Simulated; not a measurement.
Levels about the gap of amorphous La6B18O36 (60 atoms in a cell of 775 Å³, 3.44 g/cm³; zone centre alone, so wide bands show as single levels with stretches between that a denser mesh fills), at the geometry that PBE relaxed, where it gives 0.0 GPa on a denser mesh. The participation number counts the atoms over which a state spreads; weights are charges in smoothed Voronoi cells. The levels come from a single point, so bond lengths are those of that geometry. Method of the levels: PBE, scalar-relativistic without spin-orbit coupling. Sampling: the zone centre alone; Fermi-Dirac width 0.02 eV; no spin polarisation. At PBE the highest filled levels are localised (band-tail or defect states). The lowest empty levels are closely packed La states, largely of the narrow, atom-like 4f shell, which PBE tends to place too low. The cell has only 6 La atoms, so their small participation numbers are no sign of defects.

A CHGNet melt-quench gave the starting glass, which DFT then relaxed. O atoms were pushed apart under 1.9 Å during the dynamics, to hinder bonds among them. The hot cell started wider than the set density and was brought back towards it in steps. It is the lowest in DFT energy of 2 quenches. It is a model cell: composition and starting density were chosen by hand, and all elements were melted together. No dispersion term was used. Its density started from a set value of 3.33 and ended at 3.44 g/cm³. The simulated quench (nominally 300 K/ps over its main leg) is rapid and tends to freeze in more defects than a deposited or slowly cooled glass has. A cell of this size samples the disorder only roughly. Volume and shape were free in the relaxation.

| E - E(highest filled), eV | filling | participation number | largest on | weight La | weight O | weight B |
|---|---|---|---|---|---|---|
| -0.48 | filled | 17.4 | O, 4 neighbours | 0.03 | 0.93 | 0.04 |
| -0.45 | filled | 15.8 | O, 3 neighbours | 0.02 | 0.93 | 0.05 |
| -0.38 | filled | 13.6 | O, 2 neighbours | 0.03 | 0.93 | 0.04 |
| -0.36 | filled | 14.8 | O, 3 neighbours | 0.02 | 0.93 | 0.04 |
| -0.30 | filled | 11.0 | O, 3 neighbours | 0.03 | 0.93 | 0.04 |
| -0.13 | filled | 5.6 | O, 2 neighbours | 0.03 | 0.93 | 0.05 |
| 0.00 | filled | 5.1 | O, 2 neighbours | 0.04 | 0.91 | 0.05 |
| 4.15 | empty | 4.6 | La, 6 neighbours | 0.86 | 0.11 | 0.03 |
| 4.17 | empty | 3.2 | La, 8 neighbours | 0.90 | 0.09 | 0.01 |
| 4.22 | empty | 3.5 | La, 6 neighbours | 0.87 | 0.10 | 0.02 |
| 4.24 | empty | 2.5 | La, 6 neighbours | 0.92 | 0.06 | 0.02 |
| 4.25 | empty | 3.7 | La, 8 neighbours | 0.92 | 0.07 | 0.01 |
| 4.27 | empty | 1.3 | La, 6 neighbours | 0.95 | 0.05 | 0.01 |
| 4.30 | empty | 3.3 | La, 8 neighbours | 0.94 | 0.05 | 0.01 |

Most localised among these is the empty level at +4.27 eV, on a La atom, which has 6 neighbours (O 2.22 Å, O 2.34 Å, O 2.40 Å, O 2.58 Å, O 2.59 Å, O 2.76 Å).
